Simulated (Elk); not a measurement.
Worked example: self-consistent single point of a (001) slab of Pb (cut from a parent of space group no. 194; 4 atoms in the cell) in Elk.

Computed with Elk with PBEsol, all-electron FP-LAPW, Elk's shipped species files, APW+lo basis with extra local orbitals.

```xyz
4
Lattice="3.5244 0.0000 0.0000 -1.7622 3.0522 0.0000 0.0000 0.0000 22.6215" Properties=species:S:1:pos:R:3 pbc="T T T"
Pb     0.0000     0.0000    15.6215
Pb     0.0000     0.0000     9.8739
Pb     0.0000     2.0348     7.0000
Pb     1.7622     1.0174    12.7477
```

Reference input (self-consistent single point, DFT, PBE, all-electron FP-LAPW, Elk's shipped species files, APW+lo basis with extra local orbitals): xctype = 20; rgkmax = 7.5; swidth = 0.00499791 Ha; ngridk = 11 11 1; gmaxvr = 16 1/bohr; nxlo = 2; lorbcnd = true; lmaxi = 2; maxscl = 100. This run's input differs from it in these lines:

```diff
@@ -4,3 +4,3 @@
 xctype
-  20
+  22
```

The program printed (abridged):

```
│ Self-consistent loop started │
│ Loop number : 1 │
 total energy                :     -83732.5271279
│ Loop number : 2 │
 total energy                :     -83738.2218569
RMS change in Kohn-Sham potential (target) :   0.1833955188     (  0.1000000000E-05)
Absolute change in total energy (target)   :    5.694729008     (  0.1000000000E-03)
│ Loop number : 3 │
 total energy                :     -83763.9167822
RMS change in Kohn-Sham potential (target) :   0.1635327942     (  0.1000000000E-05)
Absolute change in total energy (target)   :    27.11860756     (  0.1000000000E-03)
│ Loop number : 4 │
   [... lines left out ...]
Absolute change in total energy (target)   :   0.2055036894E-03 (  0.1000000000E-03)
│ Loop number : 27 │
 total energy                :     -83692.5005146
RMS change in Kohn-Sham potential (target) :   0.7075806220E-06 (  0.1000000000E-05)
Absolute change in total energy (target)   :   0.1627755992E-03 (  0.1000000000E-03)
│ Loop number : 28 │
 total energy                :     -83692.5006525
RMS change in Kohn-Sham potential (target) :   0.1726420959E-06 (  0.1000000000E-05)
Absolute change in total energy (target)   :   0.9720168600E-04 (  0.1000000000E-03)
Convergence targets achieved

│ Loop number : 29 │

Energies :
 Fermi                       :     0.446015080230E-01
 total energy                :     -83692.5006777

Density of states at Fermi energy :    52.71283422
 (states/Hartree/unit cell)

Estimated indirect band gap :   0.4309091316E-02
 from k-point     20 to k-point      9
Estimated direct band gap   :   0.1175507178E-01
 at k-point     22

Charges :
 core                        :    272.0000000
 valence                     :    56.00000000
 interstitial                :    6.868081926
 muffin-tins (core leakage)
  species :    1 (Pb)
   atom    1                 :    80.26078019     (  0.1185469405E-02)
   atom    2                 :    80.30530218     (  0.1190046635E-02)
   atom    3                 :    80.25996502     (  0.1185319640E-02)
   atom    4                 :    80.30587069     (  0.1190166928E-02)
 total in muffin-tins        :    321.1319181
 total calculated charge     :    327.9965682
 total charge                :    328.0000000
 error                       :   0.3431832838E-02

│ Self-consistent loop stopped │
```

The run converged in 29 iterations. The count includes the last loop, which Elk runs after its targets are met. 

The starting cell comes from a database of computed structures (which also holds hypothetical and non-ambient phases and stackings), without a prior relaxation at this level. The slab is cut from that crystal, and its faces are unrelaxed. Spin-orbit coupling is off. The two faces of this cut differ, and no dipole correction was used. Values depend on the basis (sphere radii, cutoffs, local orbitals), which need not be converged. The log's line on a gap gives a spacing of levels on this mesh, which the program prints for metals too.

Cost on one core of a shared machine: roughly 7 min.
